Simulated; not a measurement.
The parent structure is Mg2Sn (space group Fm-3m, No. 225; a = 6.747 Å; relaxed with 0.1 eV smearing). Axes: x, y, z lie along the cube axes.

All numbers come from plane-wave PAW DFT at the PBEsol level (unnamed code 420 eV), no SOC.

Base values:

Shortest interatomic distance: 2.922 Å
Band gap: zero

The change: uniaxial strain ε_zz = +3.00 %, all other strain components held at zero; the atoms relax in the strained cell.

Q: What does the calculation give for the stress, energy relative to the base, shortest interatomic distance and band gap after the change?

A: The stress (xx, yy, zz, yz, xz, xy; compression positive) comes out as (-0.7, -0.7, -2.1, 0.0, 0.0, 0.0) GPa; the energy rises by 5.2 meV/atom; the shortest interatomic distance rises by 0.0295 Å to 2.951 Å; the band gap stays zero.

Stability against distortions was not tested.
